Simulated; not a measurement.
Take BaH$_{2}$ (space group P-3m1, No. 164; a = 3.864 Å, c = 3.239 Å) as the base.

Structures relaxed with Kohn–Sham DFT with the PBEsol-D3(BJ) functional, run with PAW and 420 eV plane waves, no spin-orbit coupling.

Base:

Simulated powder pattern, Co Kα, λ = 1.79026 Å (kinematic, ideal powder, no thermal factors, no anomalous dispersion; the 10 strongest lines at most, above 2 %, up to 2θ = 90°):

```tsv
2θ (°)	I/Imax (%)	hkl
31.03	100	(100)
32.08	30	(001)
45.24	76	(011)
55.21	22	(110)
64.69	13	(200)
65.30	25	(111)
67.10	4.0	(002)
74.05	18	(201)
75.76	17	(102)
```

Now apply this change: a hydrostatic pressure of 10 GPa.

Task: Predict the new powder pattern.

Result: 
Simulated powder pattern, Co Kα, λ = 1.79026 Å (kinematic, ideal powder, no thermal factors, no anomalous dispersion; the 14 strongest lines at most, above 2 %, up to 2θ = 90°):

```json
[
 {"2θ (°)": "33.44", "I/Imax (%)": "100", "hkl": "(100)"},
 {"2θ (°)": "33.78", "I/Imax (%)": "32", "hkl": "(001)"},
 {"2θ (°)": "48.27", "I/Imax (%)": "77", "hkl": "(101)"},
 {"2θ (°)": "59.78", "I/Imax (%)": "21", "hkl": "(110)"},
 {"2θ (°)": "70.26", "I/Imax (%)": "12", "hkl": "(200)"},
 {"2θ (°)": "70.46", "I/Imax (%)": "24", "hkl": "(111)"},
 {"2θ (°)": "71.05", "I/Imax (%)": "4.2", "hkl": "(002)"},
 {"2θ (°)": "80.27", "I/Imax (%)": "18", "hkl": "(201)"},
 {"2θ (°)": "80.84", "I/Imax (%)": "17", "hkl": "(102)"}
]
```

The indices refer to the base's conventional cell; one index is shown for lines that coincide. The space group is now P6/mmm (No. 191).

Relaxations can't break the symmetry they start with, and stability was not tested. Along this pressure series the structure jumps between P = 3 GPa and P = 5 GPa; cells beyond that are another form of it. BaH2 in this structure type is a model phase that may not exist.
